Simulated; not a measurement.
## Response to strain in ZnS

Consider ZnS in the zinc blende structure (space group F-43m, No. 216).

```
CELL_PARAMETERS angstrom
      0.00000     2.72172     2.72172
      2.72172     0.00000     2.72172
      2.72172     2.72172     0.00000
ATOMIC_POSITIONS crystal
  Zn 0.00000 0.00000 0.00000
  S  0.25000 0.25000 0.25000
```

Cartesian axes are those of the cell as printed.

Strains are applied to the cell and any free atomic positions relax; under biaxial strain the out-of-plane vector relaxes too.

All numbers come from PBE (plane waves to 420 eV, PAW, no spin-orbit coupling).

Notes on the quantities. pressure: mean of the normal stresses, compression positive; energy relative to the base: free energy F.

```tsv
case	band gap	pressure	energy relative to the base	volume per atom
base	2.02 eV	0.01 GPa	0 meV/atom	20.16 Å³
biaxial strain −2.08 %, plane normal [111], relaxed out of plane	2.05 eV	2.16 GPa	+8.3 meV/atom	19.58 Å³
biaxial strain −1.25 %, plane normal [111], relaxed out of plane	2.05 eV	1.27 GPa	+3.0 meV/atom	19.81 Å³
biaxial strain −0.83 %, plane normal [111], relaxed out of plane	?	0.83 GPa	+1.3 meV/atom	19.93 Å³
biaxial strain −0.42 %, plane normal [111], relaxed out of plane	2.03 eV	0.42 GPa	+0.3 meV/atom	20.04 Å³
biaxial strain +0.42 %, plane normal [111], relaxed out of plane	?	-0.40 GPa	+0.3 meV/atom	20.28 Å³
biaxial strain +1.25 %, plane normal [111], relaxed out of plane	1.87 eV	?	+2.8 meV/atom	20.52 Å³
biaxial strain +1.67 %, plane normal [111], relaxed out of plane	1.83 eV	-1.55 GPa	+5.0 meV/atom	20.64 Å³
biaxial strain +2.08 %, plane normal [111], relaxed out of plane	1.78 eV	-1.90 GPa	?	20.76 Å³
biaxial strain +2.50 %, plane normal [111], relaxed out of plane	1.74 eV	-2.25 GPa	+11 meV/atom	20.88 Å³
```

Q: Some entries are withheld; estimate them.

A: 
- biaxial strain −0.83 %, plane normal [111], relaxed out of plane, band gap: 2.04 eV
- biaxial strain +0.42 %, plane normal [111], relaxed out of plane, band gap: 1.97 eV
- biaxial strain +1.25 %, plane normal [111], relaxed out of plane, pressure: -1.17 GPa
- biaxial strain +2.08 %, plane normal [111], relaxed out of plane, energy relative to the base: +7.7 meV/atom

No phonon test of stability was made.

The program is an electronic-structure code.
